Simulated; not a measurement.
End structure of Co on the 1x1 (10-10) surface of wurtzite GaN (cut with top plane Ga + N), one in a 2x1 cell, started at the site 'hollow Ga':

Host crystal: wurtzite GaN, with a band gap (PBE, scalar-relativistic without spin-orbit coupling).

```
CELL_PARAMETERS angstrom
      6.43695     0.00000     0.00000
      0.00000     5.24310     0.00000
      0.00000     0.00000    28.50000
ATOMIC_POSITIONS crystal
  Ga 0.25000 0.02811 0.34683
  Ga 0.75000 0.02811 0.34683
  N  0.25000 0.37330 0.33765
  N  0.75000 0.37330 0.33765
  Ga 0.00000 0.49269 0.36591
  Ga 0.50000 0.49269 0.36591
  N  0.00000 0.86834 0.36879
  N  0.50000 0.86834 0.36879
  Ga 0.00000 0.00004 0.43656
  Ga 0.50000 0.00004 0.43656
  N  0.00000 0.37432 0.43473
  N  0.50000 0.37432 0.43473
  Ga 0.25000 0.49484 0.46645
  Ga 0.75000 0.49484 0.46645
  N  0.25000 0.87236 0.46737
  N  0.75000 0.87236 0.46737
  Ga 0.24964 0.99676 0.53307
  Ga 0.74951 0.99686 0.53340
  N  0.24953 0.37272 0.53217
  N  0.74940 0.37386 0.53259
  Ga 0.00213 0.49770 0.56420
  Ga 0.49673 0.49777 0.56426
  N  0.00126 0.87373 0.56536
  N  0.49786 0.87378 0.56544
  Ga 0.99517 0.99301 0.63209
  Ga 0.50349 0.99308 0.63223
  N  0.00185 0.37042 0.63017
  N  0.49648 0.37042 0.63027
  Ga 0.24898 0.48743 0.66817
  Ga 0.74922 0.52217 0.65167
  N  0.24919 0.86623 0.66513
  N  0.74949 0.86955 0.66238
  Co 0.24766 0.09560 0.71553
```

Model: 33-atom slab, 9.3 Å thick at the start under the adsorbate (thin: gaps and levels are the slab's own), 3x4x1 mesh, Fermi-Dirac 0.01 eV, dipole correction, 16 atoms held, the rest relaxed; no symmetry held; spin-polarised, ending with about 3.0 μB a cell; orders that need a larger cell were not tried, no spin-orbit, no U, no dispersion correction. At the end it is bonded to Ga + N. In PBE it is, or lies within 0.03 eV of, the lowest of the starts that converged.

A negative adsorption energy means that the adsorbate is more stable on the surface than in its reference.

Problem. What change of the step from the bottom to the top vacuum level, against the clean slab does PBE give?

Solution. -0.85 eV

Problem. Predict the adsorption energy against an atom of hcp Co, ferromagnetic from PBE.

Solution. 2.36 eV
